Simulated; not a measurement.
Data:

```xyz
3
Lattice="3.7004 0.0000 0.0000 1.8502 3.2046 0.0000 0.0000 0.0000 5.9117" Properties=species:S:1:pos:R:3 pbc="T T T"
Sn     0.0000     0.0000     0.0000
S      1.8502     1.0682     1.4507
S      3.7004     2.1364     4.4610
```

No spin polarisation.

Calculations: r2SCAN+rVV10 (plane waves to 500 eV, PAW, no SOC). k-mesh 10×10×6 (Γ-centred); smearing 0.05 eV (Fermi–Dirac).

**Question.** Predict the pressure, valence-band top at Γ and space group.

**Answer.** The pressure (mean of the normal stresses, compression positive) is -1.12 GPa and the valence-band top at Γ (three highest levels, from the VBM) is 0.00, -0.54, -0.54 eV. The space group is P-3m1 (No. 164).

The levels and masses belong to the bands next to the band gap. The cells carry an imposed strain or load. Whether these cells are dynamically stable was not tested. The cell was made from SnS2 in the CdI2 type structure (space group P-3m1, No. 164; layered, stacked along the Cartesian z axis) by this change: biaxial strain +1.08 %, plane normal [001], relaxed out of plane.

The program is a code for electronic structure.
